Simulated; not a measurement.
Level of theory: PBE (plane waves to 420 eV, PAW).

Electrostatic potential energy of an electron, averaged over planes parallel to the surface, in eV from the highest filled level, for the (111) surface of silicon, F on every dangling bond (bottom of the slab: built like the top, H on every dangling bond, free):

```json
[
 {"z (Å)": "3.83", "V (eV)": "4.67"},
 {"z (Å)": "4.13", "V (eV)": "4.67"},
 {"z (Å)": "4.42", "V (eV)": "4.66"},
 {"z (Å)": "4.72", "V (eV)": "4.66"},
 {"z (Å)": "5.01", "V (eV)": "4.66"},
 {"z (Å)": "5.31", "V (eV)": "4.66"},
 {"z (Å)": "5.60", "V (eV)": "4.66"},
 {"z (Å)": "5.90", "V (eV)": "4.66"},
 {"z (Å)": "6.19", "V (eV)": "4.65"},
 {"z (Å)": "6.49", "V (eV)": "4.64"},
 {"z (Å)": "6.78", "V (eV)": "4.60"},
 {"z (Å)": "7.08", "V (eV)": "4.51"},
 {"z (Å)": "7.38", "V (eV)": "4.28"},
 {"z (Å)": "7.67", "V (eV)": "3.69"},
 {"z (Å)": "7.96", "V (eV)": "2.32"},
 {"z (Å)": "8.26", "V (eV)": "2.34"},
 {"z (Å)": "8.55", "V (eV)": "2.07"},
 {"z (Å)": "8.85", "V (eV)": "-0.52"},
 {"z (Å)": "9.14", "V (eV)": "-4.90"},
 {"z (Å)": "9.44", "V (eV)": "-8.57"},
 {"z (Å)": "9.73", "V (eV)": "-10.96"},
 {"z (Å)": "10.03", "V (eV)": "-11.40"},
 {"z (Å)": "10.32", "V (eV)": "-9.45"},
 {"z (Å)": "10.62", "V (eV)": "-6.27"},
 {"z (Å)": "10.91", "V (eV)": "-1.99"},
 {"z (Å)": "11.21", "V (eV)": "1.18"},
 {"z (Å)": "11.50", "V (eV)": "2.07"},
 {"z (Å)": "11.80", "V (eV)": "1.06"},
 {"z (Å)": "12.09", "V (eV)": "-2.26"},
 {"z (Å)": "12.39", "V (eV)": "-6.47"},
 {"z (Å)": "12.68", "V (eV)": "-9.43"},
 {"z (Å)": "12.98", "V (eV)": "-11.18"},
 {"z (Å)": "13.27", "V (eV)": "-10.70"},
 {"z (Å)": "13.57", "V (eV)": "-8.46"},
 {"z (Å)": "13.86", "V (eV)": "-4.92"},
 {"z (Å)": "14.16", "V (eV)": "-0.69"},
 {"z (Å)": "14.46", "V (eV)": "1.70"},
 {"z (Å)": "14.75", "V (eV)": "2.00"},
 {"z (Å)": "15.04", "V (eV)": "0.37"},
 {"z (Å)": "15.34", "V (eV)": "-3.53"},
 {"z (Å)": "15.63", "V (eV)": "-7.49"},
 {"z (Å)": "15.93", "V (eV)": "-10.09"},
 {"z (Å)": "16.22", "V (eV)": "-11.31"},
 {"z (Å)": "16.52", "V (eV)": "-10.15"},
 {"z (Å)": "16.81", "V (eV)": "-7.59"},
 {"z (Å)": "17.11", "V (eV)": "-3.66"},
 {"z (Å)": "17.40", "V (eV)": "0.27"},
 {"z (Å)": "17.70", "V (eV)": "1.97"},
 {"z (Å)": "17.99", "V (eV)": "1.72"},
 {"z (Å)": "18.29", "V (eV)": "-0.59"},
 {"z (Å)": "18.58", "V (eV)": "-4.81"},
 {"z (Å)": "18.88", "V (eV)": "-8.43"},
 {"z (Å)": "19.18", "V (eV)": "-10.85"},
 {"z (Å)": "19.47", "V (eV)": "-11.33"},
 {"z (Å)": "19.77", "V (eV)": "-9.49"},
 {"z (Å)": "20.06", "V (eV)": "-6.41"},
 {"z (Å)": "20.36", "V (eV)": "-2.04"},
 {"z (Å)": "20.65", "V (eV)": "1.42"},
 {"z (Å)": "20.95", "V (eV)": "1.21"},
 {"z (Å)": "21.24", "V (eV)": "0.48"},
 {"z (Å)": "21.54", "V (eV)": "1.33"},
 {"z (Å)": "21.83", "V (eV)": "3.79"},
 {"z (Å)": "22.12", "V (eV)": "6.09"},
 {"z (Å)": "22.42", "V (eV)": "6.45"},
 {"z (Å)": "22.71", "V (eV)": "6.57"},
 {"z (Å)": "23.01", "V (eV)": "6.60"},
 {"z (Å)": "23.30", "V (eV)": "6.61"},
 {"z (Å)": "23.60", "V (eV)": "6.62"},
 {"z (Å)": "23.89", "V (eV)": "6.62"},
 {"z (Å)": "24.19", "V (eV)": "6.62"},
 {"z (Å)": "24.48", "V (eV)": "6.62"},
 {"z (Å)": "24.78", "V (eV)": "6.62"},
 {"z (Å)": "25.07", "V (eV)": "6.62"},
 {"z (Å)": "25.37", "V (eV)": "6.62"},
 {"z (Å)": "25.66", "V (eV)": "6.62"}
]
```

Slab: 10 atoms, 13.4 Å thick at the start with caps and adatoms (thin: gaps and levels are the slab's own); k 9x9x1, smearing 0.025 eV, dipole-corrected; 2 atoms held, the rest relaxed; held to the start's symmetry, so lower structures may exist; no spin, no spin-orbit, no U. It is one candidate, not shown to be the stable structure of the face.

### Question
The surface cell has an area of 12.96 Å². What dipole along the normal does the step between the two vacuum levels imply?

### Answer
the top vacuum level lies 1.95 eV above the bottom one; p = −ε₀ A ΔV (ε₀ = 0.005526 e/(V·Å)) gives -0.14 e·Å a cell.
